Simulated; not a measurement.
A structure of ZrS2 on PtSe2 (PtSe2 octahedral (1T); ZrS2 octahedral (1T); layers strained to one cell) off equilibrium:

```
CELL_PARAMETERS angstrom
      3.70673     0.00000     0.00000
     -1.85337     3.21013     0.00000
      0.00000     0.00000    26.62000
ATOMIC_POSITIONS crystal
  Se 0.66667 0.33333 0.33809
  Pt 0.00000 0.00000 0.38730
  Se 0.33333 0.66667 0.43651
  S  0.33333 0.66667 0.55297
  Zr 0.00000 0.00000 0.60744
  S  0.66667 0.33333 0.66191
```

Calculation: PBE+D3(BJ) (plane waves to 420 eV, PAW). Spin–orbit coupling is left out. Its k-point mesh 9×9×1, Fermi–Dirac width 0.01 eV. A dipole correction is on.

### Question
What forces act on the atoms (eV/Å, in the order given)?

### Answer
```tsv
atom	Fx	Fy	Fz
Se1	0.000	0.000	-0.173
Pt2	0.000	0.000	0.021
Se3	0.000	0.000	-0.095
S4	0.000	0.000	0.455
Zr5	0.000	0.000	-0.016
S6	0.000	0.000	-0.193
```
